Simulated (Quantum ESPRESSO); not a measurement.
Output of a Quantum ESPRESSO run (abridged):

```
     G-vector sticks info
     --------------------
     sticks:   dense  smooth     PW     G-vecs:    dense   smooth      PW
     Sum         709     345    117                12017     4213     791

     bravais-lattice index     =            3
     lattice parameter (alat)  =       6.2888  a.u.
     unit-cell volume          =     124.3552 (a.u.)^3
     number of atoms/cell      =            1
     number of atomic types    =            1
     number of electrons       =        19.00
     number of Kohn-Sham states=           14
     kinetic-energy cutoff     =      40.0000  Ry
     charge density cutoff     =     320.0000  Ry
     scf convergence threshold =      1.0E-10
     mixing beta               =       0.7000
     number of iterations used =            8  plain     mixing
     Exchange-correlation=  SLA  PZ   NOGX NOGC
                           (   1   1   0   0   0   0   0)

     crystal axes: (cart. coord. in units of alat)
               a(1) = (   0.500000   0.500000   0.500000 )
               a(2) = (  -0.500000   0.500000   0.500000 )
               a(3) = (  -0.500000  -0.500000   0.500000 )

     reciprocal axes: (cart. coord. in units 2 pi/alat)
               b(1) = (  1.000000  0.000000  1.000000 )
               b(2) = ( -1.000000  1.000000  0.000000 )
               b(3) = (  0.000000 -1.000000  1.000000 )

     ./ag_lda_v1.4.uspp.F.UPF
     Pseudo is Ultrasoft + core correction, Zval = 19.0
     Using radial grid of  887 points,  6 beta functions with:
     Q(r) pseudized with  6 coefficients,  rinner =    1.300   1.300   1.300
                                                       1.300   1.300

     atomic species   valence    mass     pseudopotential
     Ag               19.00   107.86820     Ag( 1.00)

     48 Sym. Ops., with inversion, found

   Cartesian axes

     site n.     atom                  positions (alat units)
         1        Ag     tau(   1) = (   0.0000000   0.0000000   0.0000000  )

     number of k points=   104  Fermi-Dirac smearing, width (Ry)=  0.0073

     Number of k-points >= 100: set verbosity='high' to print them.

     Dense  grid:    12017 G-vectors     FFT dimensions: (  32,  32,  32)

     Smooth grid:     4213 G-vectors     FFT dimensions: (  24,  24,  24)

     Initial potential from superposition of free atoms

     starting charge      18.5000, renormalised to      19.0000

     Self-consistent Calculation

     iteration #  1     ecut=    40.00 Ry     beta= 0.70
     Davidson diagonalization with overlap
     ethr =  1.00E-02,  avg # of iterations =  3.9

     total energy              =    -295.00601934 Ry
     estimated scf accuracy    <       1.33849525 Ry

     iteration #  2     ecut=    40.00 Ry     beta= 0.70
     Davidson diagonalization with overlap
     ethr =  7.04E-03,  avg # of iterations =  2.0

     total energy              =    -295.48039620 Ry
     estimated scf accuracy    <       1.31780742 Ry

     iteration #  3     ecut=    40.00 Ry     beta= 0.70
     Davidson diagonalization with overlap
     ethr =  6.94E-03,  avg # of iterations =  2.0

     total energy              =    -295.69547096 Ry
     estimated scf accuracy    <       0.01076622 Ry

   [... 4 blocks of this kind left out ...]

     iteration #  8     ecut=    40.00 Ry     beta= 0.70
     Davidson diagonalization with overlap
     ethr =  2.93E-12,  avg # of iterations =  2.0

     total energy              =    -295.69722239 Ry
     estimated scf accuracy    <          1.9E-10 Ry

     iteration #  9     ecut=    40.00 Ry     beta= 0.70
     Davidson diagonalization with overlap
     ethr =  1.03E-12,  avg # of iterations =  2.0

     End of self-consistent calculation

     Number of k-points >= 100: set verbosity='high' to print the bands.

     the Fermi energy is    15.2758 ev

!    total energy              =    -295.69722239 Ry
     estimated scf accuracy    <          1.2E-12 Ry
     smearing contrib. (-TS)   =      -0.00103279 Ry
     internal energy E=F+TS    =    -295.69618960 Ry

     The total energy is F=E-TS. E is the sum of the following terms:
     one-electron contribution =    -133.15826823 Ry
     hartree contribution      =      74.93237245 Ry
     xc contribution           =     -28.56356927 Ry
     ewald contribution        =    -208.90672455 Ry

     convergence has been achieved in   9 iterations

     Forces acting on atoms (cartesian axes, Ry/au):

     atom    1 type  1   force =     0.00000000    0.00000000    0.00000000

     Total force =     0.000000     Total SCF correction =     0.000000

          total   stress  (Ry/bohr**3)                   (kbar)     P=     -138.37
  -0.00094065  -0.00000000   0.00000000         -138.37       -0.00        0.00
  -0.00000000  -0.00094065  -0.00000000           -0.00     -138.37       -0.00
   0.00000000  -0.00000000  -0.00094065            0.00       -0.00     -138.37

   JOB DONE.
```

Question: What input produced this log?

Answer: Other spellings and defaults could give the same log, and not every line can be read from it. The input that was run (DFT, LDA (PZ), plane waves, GBRV 1.5 ultrasoft (LDA) pseudopotentials):

```fortran
&CONTROL
    calculation = 'scf'
    prefix = 'ag'
    outdir = './tmp/'
    pseudo_dir = './'
    tprnfor = .true.
    tstress = .true.
/
&SYSTEM
    ibrav = 3
    celldm(1) = 6.2887553195
    nat = 1
    ntyp = 1
    ecutwfc = 40
    ecutrho = 320
    occupations = 'smearing'
    smearing = 'fd'
    degauss = 0.0073499
/
&ELECTRONS
    conv_thr = 1.0d-10
/
ATOMIC_SPECIES
Ag   107.8682  ag_lda_v1.4.uspp.F.UPF
ATOMIC_POSITIONS {crystal}
Ag    0.0000000000    0.0000000000    0.0000000000
K_POINTS {automatic}
14 14 14  0 0 0
```

The cell is body-centred cubic silver, a hypothetical phase: silver is face-centred cubic at ambient conditions. It comes from a database of computed structures, without a prior relaxation at this level. Its lattice was rescaled by up to half a per cent. With a pressure of about -14 GPa the cell is away from its equilibrium volume at this level.
